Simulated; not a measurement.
# Be(S,Se): Be2SSe

A 32-atom cell of Be(S,Se) started in the zinc blende structure, site fractions S 0.500, Se 0.500, short-range order -0.08 among the nearest mixed sites of the first mixed sublattice (0 is random, a negative value favours unlike neighbours), space group Fmm2 at the end, an ordered arrangement that its symmetry holds.

The mixing enthalpy is taken against the end members in the zinc blende type, relaxed in the same cell and mesh.

The numbers are results of PBE (plane waves to 420 eV, PAW), not measurements. No spin–orbit coupling; PBE gaps are too small against experiment. Its k-point mesh 3×3×3, Fermi–Dirac width 0.01 eV.

volume per atom: 15.87 Å³
Be–Se bonds (within 1.22 times the sum of covalent radii): 2.224 Å on average, from 2.205 to 2.243 (32)
Be–S bonds (within 1.22 times the sum of covalent radii): 2.131 Å on average, from 2.108 to 2.151 (32)
mixing enthalpy per site of the mixed sublattice: 26 meV
departure of the mean lattice parameter from Vegard's line: under 0.15 %, inside the noise of the relaxations
PBE gap over the mesh and listed points off it: 2.65 eV

```yaml
crystal:
  lattice:
    - [-5.02607, 5.02665, 5.02665]
    - [5.02607, -5.02640, 5.02640]
    - [5.02607, 5.02640, -5.02640]
  atoms:
    - { symbol: Be, position: [0.00000, 0.24045, 0.74045] }
    - { symbol: Be, position: [0.01028, 0.50162, 0.50162] }
    - { symbol: Be, position: [0.00000, 0.74045, 0.24045] }
    - { symbol: Be, position: [0.23845, 0.98687, 0.74802] }
    - { symbol: Be, position: [0.98972, 0.99134, 0.99134] }
    - { symbol: Be, position: [0.25109, 0.25897, 0.50953] }
    - { symbol: Be, position: [0.25109, 0.50953, 0.25897] }
    - { symbol: Be, position: [0.50000, 0.75273, 0.75273] }
    - { symbol: Be, position: [0.23845, 0.74802, 0.98687] }
    - { symbol: Be, position: [0.50000, 0.99113, 0.50193] }
    - { symbol: Be, position: [0.50000, 0.25257, 0.25257] }
    - { symbol: Be, position: [0.74891, 0.50788, 0.75844] }
    - { symbol: Be, position: [0.50000, 0.50193, 0.99113] }
    - { symbol: Be, position: [0.74891, 0.75844, 0.50788] }
    - { symbol: Be, position: [0.76155, 0.00957, 0.24842] }
    - { symbol: Be, position: [0.76155, 0.24842, 0.00957] }
    - { symbol: Se, position: [0.24738, 0.49992, 0.99735] }
    - { symbol: S, position: [0.24944, 0.74736, 0.74736] }
    - { symbol: Se, position: [0.24738, 0.99735, 0.49992] }
    - { symbol: Se, position: [0.50000, 0.24746, 0.99740] }
    - { symbol: Se, position: [0.24509, 0.25008, 0.25008] }
    - { symbol: S, position: [0.50000, 0.50543, 0.75019] }
    - { symbol: S, position: [0.50000, 0.75019, 0.50543] }
    - { symbol: S, position: [0.75056, 0.99793, 0.99793] }
    - { symbol: Se, position: [0.50000, 0.99740, 0.24746] }
    - { symbol: Se, position: [0.75262, 0.24997, 0.75254] }
    - { symbol: Se, position: [0.75491, 0.50499, 0.50499] }
    - { symbol: S, position: [0.99700, 0.74965, 0.99708] }
    - { symbol: Se, position: [0.75262, 0.75254, 0.24997] }
    - { symbol: S, position: [0.99700, 0.99708, 0.74965] }
    - { symbol: S, position: [0.00300, 0.25266, 0.50008] }
    - { symbol: S, position: [0.00300, 0.50008, 0.25266] }
```
